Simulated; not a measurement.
A junction of SrO and MgS (rock salt type) with the (001) plane, the lattice of SrO, plain interfaces has a valence offset of +2.01 eV and a conduction offset of +0.96 eV (MgS less SrO; cell of 6/6 layers).

Plane-wave PAW runs of the program at 420 eV without spin–orbit coupling: superlattices relaxed at PBE give the line-up of the potential, and HSE06 the edges of the strained bulks, on coarser meshes and at the points of PBE's edges. Conduction edges are the lowest valleys, and lattices are PBE's, which mostly lie over measured ones. Materials are held in the type named, stable or not, and perovskites are cubic and untilted by symmetry.

The pair is picked from cases where an offset moves by 0.05 eV or more; larger jumps than 0.2 eV per 1 % of strain, or 0.6 eV, are left out as doubtful line-ups.

Q: How do they change on going to the (110) plane (cell of 7/7 layers)?

A: The valence offset moves by -0.08 eV to +1.93 eV, and the conduction offset moves by -0.12 eV to +0.84 eV.
